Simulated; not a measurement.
Unnamed-code run on MoS₂ (R3m, 3 atoms in the cell): self-consistent single point.

Computed with PBE, harder PAW files (source: dft) (plane waves; the unnamed code).

The change in words: lattice scaled by 0.98; basis.ecutwfc: 420 eV → 435 eV; hamiltonian.pseudopotentials: {kind: paw} (the program's default PAW files) → {kind: paw, source: dft}. Reference geometry:
```
CELL_PARAMETERS angstrom
      1.60011     0.92382     6.51451
     -1.60011     0.92382     6.51451
      0.00000    -1.84765     6.51451
ATOMIC_POSITIONS crystal
  Mo 0.00234 0.00234 0.00234
  S  0.41294 0.41294 0.41294
  S  0.25330 0.25330 0.25330
```

Reference input (self-consistent single point, DFT, PBE, plane waves, PAW files): basis.ecutwfc = 420 eV; kpoints.mp_grid.grid = 9 9 9; hamiltonian.xc = pbe; hamiltonian.pseudopotentials = {kind: paw} (the program's default PAW files); scf.occupations.method = fermi_dirac; scf.occupations.width = 0.01 eV. This run's input differs from it in these lines:

Unnamed-code input:
```diff
@@ -2,11 +2,11 @@
   lattice:
-    - [1.60011100, 0.92382400, 6.51451000]
-    - [-1.60011100, 0.92382400, 6.51451000]
-    - [0.00000000, -1.84764800, 6.51451000]
+    - [1.56810900, 0.90534800, 6.38422000]
+    - [-1.56810900, 0.90534800, 6.38422000]
+    - [0.00000000, -1.81069500, 6.38422000]
   atoms:
-    - { symbol: Mo, position_ang: [-0.00000000, 0.00000000, 19.58922277] }
-    - { symbol: S, position_ang: [0.00000000, -0.00000000, 8.07024665] }
-    - { symbol: S, position_ang: [-0.00000000, -0.00000000, 4.95043478] }
+    - { symbol: Mo, position_ang: [-0.00000000, 0.00000100, 19.19743892] }
+    - { symbol: S, position_ang: [0.00000000, 0.00000041, 7.90884196] }
+    - { symbol: S, position_ang: [-0.00000000, 0.00000025, 4.85142624] }
 basis:
-  ecutwfc: 420.0
+  ecutwfc: 435.0
 kpoints:
@@ -15,3 +15,3 @@
   xc: pbe
-  pseudopotentials: { paw: { folder: ./paw }, kind: paw }
+  pseudopotentials: { kind: paw, source: dft }
 scf:
```

Output (repeated stretches shortened):

```
SCF iter   1: F=—  HF=-6764.178135 eV  |F-HF|=—  |Δ(HF+E_count)|=         —  Δρ=5.97e-2  dr2=2.33e0  ethr=3.10e-3  ⟨swp⟩=6.3  Hψ=8858  notcnv=0
all-band conjugate gradients solve this SCF's bands
preconditioner: auto → none
SCF iter   2: F=—  HF=-6763.501686 eV  |F-HF|=—  |Δ(HF+E_count)|=   6.76e-1  Δρ=2.68e-2  dr2=3.69e-1  ethr=3.10e-3  ⟨swp⟩=3.0  Hψ=3813  notcnv=0
   [... lines left out ...]
SCF iter   7: F=—  HF=-6763.438515 eV  |F-HF|=—  |Δ(HF+E_count)|=   1.03e-4  Δρ=3.15e-4  dr2=7.70e-5  ethr=3.73e-6  ⟨swp⟩=2.2  Hψ=2445  notcnv=0
SCF iter   8: F=—  HF=-6763.438505 eV  |F-HF|=—  |Δ(HF+E_count)|=   9.11e-6  Δρ=1.22e-4  dr2=1.18e-5  ethr=2.96e-7  ⟨swp⟩=2.3  Hψ=2170  notcnv=0
SCF iter   9: F=—  HF=-6763.438504 eV  |F-HF|=—  |Δ(HF+E_count)|=   1.84e-6  Δρ=2.78e-5  dr2=3.95e-7  ethr=4.54e-8  ⟨swp⟩=2.0  Hψ=1931  notcnv=0
SCF iter  10: F=-6763.438504 eV  HF=-6763.438504 eV  |F-HF|=2.89e-10  |Δ(HF+E_count)|=   1.48e-8  Δρ=3.34e-6  dr2=4.25e-9  ethr=3.85e-10  ⟨swp⟩=6.9  Hψ=7512  notcnv=0
SCF 1 converged in 10 iterations: F = -6763.438504 eV  dr2 = 4.25e-9
Free energy (F): -6763.438504 eV
Internal energy: -6763.438504 eV  (E = F + TS)
E sigma→0 (E₀):  -6763.438504 eV
Fermi energy:    11.153060 eV
--- Forces (eV/Å), atoms counted from 1 ---
  atom   1  Mo     0.00000000    -0.00000004    -1.66462063
  atom   2  S      0.00000000     0.00000005     1.83659992
  atom   3  S      0.00000000    -0.00000000    -0.17196826
--- Stress (GPa, compression-positive) ---
        8.041033       0.000000      -0.000000
        0.000000       8.041033       0.000000
        0.000000       0.000000      10.106842
  P = ⅓ Tr σ = 8.7296 GPa (87.296 kbar)
  The stress holds the Pulay correction. Without it, at fixed plane waves, as pw.x and ABINIT print it: P = 8.4612 GPa
```

The run converged in 10 iterations. Against the reference run the pressure goes from -0.48 to 8.73 GPa, the largest force goes from 1.447 to 1.837 eV/Å and the gap on the mesh goes from 1.041 to 1.081 eV.

The starting cell comes from a database of computed structures (which also holds hypothetical and non-ambient phases and stackings), without a prior relaxation at this level. Its lattice was rescaled by up to half a per cent. One atom was moved a little off its site on purpose. For this run, on top of that: lattice scaled by 0.98. Forces in this geometry exceed 1 eV/Å. The unnamed code's pressure includes its estimate of the finite-basis (Pulay) stress. The cutoff lies below the one recommended for these files.
